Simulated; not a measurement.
## A computed series for CaSe: response to strain

The parent structure is CaSe in the rock salt structure (space group Fm-3m, No. 225).

```
CaSe
1.0
    0.00000     2.97897     2.97897
    2.97897     0.00000     2.97897
    2.97897     2.97897     0.00000
Ca Se
1 1
Direct
  0.00000   0.00000   0.00000
  0.50000   0.50000   0.50000
```

Cartesian axes are those of the cell as printed.

Strains are applied to the cell and any free atomic positions relax.

The values are results of an electronic-structure code, PBE, PAW, cutoff 420 eV, spin-orbit coupling left out, not measurements.

Candidates:
(a) tensor shear ε_xy = +1.14 %
(b) tensor shear ε_xy = +1.71 %
(c) tensor shear ε_xy = +0.29 %
(d) tensor shear ε_xy = +0.57 %
(e) tensor shear ε_xy = +1.43 %

Base values:

| Property | Result |
|---|---|
| Smallest direct gap | 3.00 eV |

Order them by smallest direct gap, highest first.

(c) tensor shear ε_xy = +0.29 % (2.97 eV), (d) tensor shear ε_xy = +0.57 % (2.95 eV), (a) tensor shear ε_xy = +1.14 % (2.90 eV), (e) tensor shear ε_xy = +1.43 % (2.88 eV), (b) tensor shear ε_xy = +1.71 % (2.85 eV)

Stability against distortions was not tested.
